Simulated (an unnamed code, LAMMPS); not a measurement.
Crystalline Si, 1000 atoms, one frame of classical dynamics at 1200 K, cell scaled from the potential's lattice parameter to the PBE one and held. Cell 27.35 × 27.35 × 27.35 Å, Si1000, 1000 atoms. Prepared with modified Tersoff potential of Kumagai et al. (Si.tersoff.mod) in LAMMPS: 30 ps at 1200 K at fixed volume, last frame. 

Basis: localised support functions (accuracy medium) on a full density matrix. k-points: zone centre alone; occupations: Fermi-Dirac, 0.10 eV; spin polarisation not allowed. Spin-orbit coupling is left out.

Question: Estimate the energy, gap and bonding that the unnamed code with PBE, support functions at accuracy medium on the grid of 420 eV returns for this input.

Answer: 
- energy of this one frame (with the electrons' smearing term) over the static perfect crystal, per atom = 0.129 eV/atom
- electronic character of the cell = no gap resolved at this smearing
- coordination (neighbours within 2.741 Å) = 0.6 % 3-fold, 99.4 % 4-fold
- Si-Si bonds, mean ± spread = 2.381 ± 0.097 Å
- bond angles, mean ± spread = 109.2° ± 6.3°
- pressure (static part) = 0.45 GPa
